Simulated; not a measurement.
# From total energies to the order of phases: HfO2 with one Al and one Ta

Cells of 16 cation and 32 anion sites of HfO2, atoms and cell relaxed at PBE from the phase named, static lattice at 0 K. Energies are per cation site over the monoclinic cell of the same make-up. Metal guests replace cations. Two guests sit on neighbouring sites. These are ordered model cells; other placings weren't searched. The tetragonal start left its phase on relaxing and isn't shown.

Plane-wave PAW runs of the program, PBE at 420 eV, r2SCAN at 500 eV on the PBE geometry, without spin–orbit coupling or a Hubbard term. No spin polarisation.

```csv
phase,"total energy of the cell, PBE (eV)",volume (Å³),"highest filled to lowest empty level, PBE (eV)",space group at the end
monoclinic,-248809.563,559.0,3.58,P1
polar orthorhombic,-248808.323,545.5,3.76,P1
antipolar orthorhombic,-248808.115,534.8,3.72,P1
```

Q: Give each phase's energy per cation site against the monoclinic cell, and name the lowest of the phases shown.

A: 
- polar orthorhombic: (-248808.323 − (-248809.563)) eV / 16 = +77 meV
- antipolar orthorhombic: (-248808.115 − (-248809.563)) eV / 16 = +91 meV

The monoclinic cell is the lowest of those shown, at 0 K; surfaces, strain and heat, which films add, aren't in these numbers. On the same geometries r2SCAN gives +66 meV (polar orthorhombic), +69 meV (antipolar orthorhombic).
